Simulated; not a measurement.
# How the band gap of BN (model structure, from the HgO type, P3₁21, No. 152) moves with the method

No measured value is used here.

```json
[
 {"level (code)": "LDA", "value (eV)": "2.40 (indirect)"},
 {"level (code)": "PBE", "value (eV)": "2.56 (indirect)"},
 {"level (code)": "r²SCAN", "value (eV)": "2.97 (indirect)"},
 {"level (code)": "PBE0", "value (eV)": "4.42 (indirect)"},
 {"level (code)": "r²SCAN0", "value (eV)": "4.68 (indirect)"}
]
```

Computed values are for a static lattice.  Values are at the PBE-D3(BJ) cell. Cutoffs and k meshes differ between the levels. The program's density-functional and Hartree–Fock values are scalar-relativistic unless marked +SOC, with PAW data made under PBE.

A model structure was made by putting elements into a prototype or built by hand; it is no filed structure, need not be a known phase, and can be a saddle point held by its symmetry.

The program is an electronic-structure code.
